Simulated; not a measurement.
Rb2Te: Te → W

Take Rb2Te in the anti-fluorite structure (space group Fm-3m, No. 225; a = 8.4332 Å; a cell from a computed database, its experimental status unchecked) as the base.

The change: W takes the place of Te on all its sites; the structure is relaxed again.

Computed with DFT with PBEsol, PAW potentials and a 420 eV plane-wave cutoff, scalar-relativistic without spin-orbit coupling, earlier PAW set. Settings: 10×10×10 k-points, 0.05 eV Fermi–Dirac smearing, for the changed cell.

| quantity | base | changed | shift |
|---|---|---|---|
| volume per atom | 49.98 Å³ | 46.00 Å³ | -3.98 Å³ |
| density | 3.31 g/cm³ | 4.27 g/cm³ | +0.96 g/cm³ |
| lattice parameter a | 15.936 bohr | 15.502 bohr | -0.4349 bohr |
| space group | Fm-3m (No. 225) | Fm-3m (No. 225) | – |
| shortest interatomic distance | 6.901 bohr | 6.712 bohr | -0.1883 bohr |
| band gap | 1.90 eV | zero | – |

Final structure:

```
CELL_PARAMETERS angstrom
      0.00000     4.10155     4.10155
      4.10155     0.00000     4.10155
      4.10155     4.10155     0.00000
ATOMIC_POSITIONS crystal
  Rb 0.25000 0.25000 0.25000
  Rb 0.75000 0.75000 0.75000
  W  0.00000 0.00000 0.00000
```

Cost of the whole job for the changed cell (relaxation, final SCF and bands): roughly 40 core-seconds.

Spin-orbit coupling, missing from the scalar runs, can matter with Te and W. No phonon test of stability was made. As relaxed here, Rb2W is a hypothetical phase, not in the database extracts checked. The final runs are not spin-polarised. Rb2W has a high density of states at the Fermi level and may be magnetic at this level.
